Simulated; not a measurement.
A set of related cells and their spacing of layers.

Cell A: a slab of Au (fcc, Fm-3m) cut along (111), 8 atoms, hexagonal cell of 2.94 Å (7.5 Å²), symmetry P-3m1, 16.8 Å thick under 16 Å of vacuum, in-plane vectors held at the crystal's; planes from bottom to top: Au × 8; all atoms within 0.5 Å of the crystal's sites, so no reconstruction; spin state with PBE: run without spin, k-point mesh 18×18×1.
```xyz
8
Lattice="2.9402 0.0000 0.0000 -1.4701 2.5463 0.0000 0.0000 0.0000 32.8047" Properties=species:S:1:pos:R:3 pbc="T T T"
Au     0.0000     0.0000     7.9997
Au     0.0000     1.6975    10.4254
Au     1.4701     0.8488    12.8129
Au     0.0000     0.0000    15.2033
Au     0.0000     1.6975    17.6014
Au     1.4701     0.8488    19.9918
Au     0.0000     0.0000    22.3793
Au     0.0000     1.6975    24.8050
```

Cell B: a slab of Ru (hcp, P6₃/mmc) cut along (0001), 8 atoms, hexagonal cell of 2.72 Å (6.4 Å²), symmetry P-3m1, 14.9 Å thick under 16 Å of vacuum, in-plane vectors held at the crystal's; planes from bottom to top: Ru × 8; all atoms within 0.5 Å of the crystal's sites, so no reconstruction; spin state with PBE: run without spin, k-point mesh 19×19×1.
```
CELL_PARAMETERS angstrom
      2.72194     0.00000     0.00000
     -1.36097     2.35727     0.00000
      0.00000     0.00000    31.05301
ATOMIC_POSITIONS crystal
  Ru 0.00000 0.00000 0.26031
  Ru 0.33333 0.66667 0.32676
  Ru 0.00000 0.00000 0.39612
  Ru 0.33333 0.66667 0.46547
  Ru 0.00000 0.00000 0.53453
  Ru 0.33333 0.66667 0.60388
  Ru 0.00000 0.00000 0.67324
  Ru 0.33333 0.66667 0.73969
```

Computed with an electronic-structure code (plane waves, PAW), the program's default PAW set. Each column's cells are at rest at that level; cells on a host keep its relaxed lattice. No structure search was made; lower ones may exist. The meshes named are those of the closing points. For stacks the gap between the facing planes of neighbouring layers, for slabs the distance of the two top planes (atoms within 0.45 Å in height make one plane), for layered crystals the repeat.

Values (Å):

```tsv
cell	PBE
A	2.43 (like pair inside: 2.40)
B	2.06 (like pair inside: 2.14)
```

With PBE the value of A exceeds that of B by 0.37 Å.

The program is a first-principles code.
